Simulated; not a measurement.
Band offset of Si/GaP (110) on Si by the potential line-up, from a (110) superlattice of 8 layers of Si and 4 of GaP (both in the zinc blende type), in-plane lattice that of Si; the cell holds Si16Ga4P4. Offsets are the edge of GaP less that of Si.

Methods: PBE (plane waves to 420 eV, PAW); r2SCAN (plane waves to 500 eV, PAW); HSE06 (plane waves to 420 eV, PAW). Geometries and values that name no level are of the first. Scalar-relativistic, without spin–orbit coupling; PBE gaps are too small against experiment. Its k-point mesh 6×5×1, Fermi–Dirac width 0.01 eV. HSE06 ran on meshes of its own (5×4×5); its edges and gaps are taken over the mesh and over extra points off it, mostly where PBE has its edges.

```csv
quantity (eV),Si,GaP
valence edge over the bulk's mean potential (HSE06),4.333,3.038
conduction edge over the same (HSE06),5.494,5.296
```

In the superlattice the mean electrostatic potential energy in GaP lies +0.850 eV against that in Si (PBE).

Task: Work out the offsets and the type of alignment.

Result: Valence: 3.038 − (4.333) + (+0.850) = -0.44 eV. Conduction: 5.296 − (5.494) + (+0.850) = +0.65 eV. The junction is type I (straddling).
